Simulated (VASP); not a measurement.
# Ba: energy against strain

Ba (bcc, Im-3m, 63.493 Å³/atom and stress up to 0.02 GPa in the relaxed cell, cube axes along x, y and z) under an equal strain ε along x and y, with z held. PBE in VASP (plane waves, PAW), 480 eV, 12×12×12 Γ-centred mesh, Methfessel-Paxton smearing 0.10 eV.

Here s stands for strain and y for E less E0.

| strain (%) | E less E0 (meV/atom) |
|---|---|
| -1.50 | 2.17 |
| -1.00 | 1.07 |
| -0.50 | 0.34 |
| 0.00 | 0.00 |
| 0.50 | 0.03 |
| 1.00 | 0.43 |
| 1.50 | 1.19 |
| 3.00 | ? |

Taking a parabola for y over the 7 complete rows: Least squares gives y = 0.000 - 0.3236·s + 0.7471·s². Residuals (row less fit): 0.004, -0.001, -0.009, 0.000, 0.005, 0.007, -0.006; standard error 0.007 (degrees of freedom: 4). Twice the quadratic coefficient over the volume, 2 × 0.7471 meV × 10⁴ × 0.1602 / 63.493 Å³, is the elastic constants 2(C11 + C12) = about 38 GPa.

Predict the withheld y at s = 3.00 from the fit, and compare with the calculation.

y = 0.000 - 0.3236 × 3.0 + 0.7471 × 3.0² = 5.753 meV/atom. The calculation gives 5.63 meV/atom, 0.123 meV/atom below the prediction (2.2 % of the range of y in the table). The row lies outside the fitted rows, so this is an extrapolation. From the scatter of the fitted rows alone, a prediction at this place has a standard error of 0.026 meV/atom, so the miss is 4.7 times that.

A polynomial of degree 3 through the 12 other runs of the series gives 5.63 there, so most of the miss is curvature that the fit leaves out. In a metal these values are sensitive to mesh and smearing; energies are taken to zero smearing, stresses follow the free energy. Rows are the converged runs of the series near zero and its far end, less any whose ions stayed unrelaxed beside relaxed ones; series whose fitted rows scatter by over a few per cent of the range, as at a crossing or softening among them, aren't shown in this form. Most that stay on the fit to the last digits aren't either.
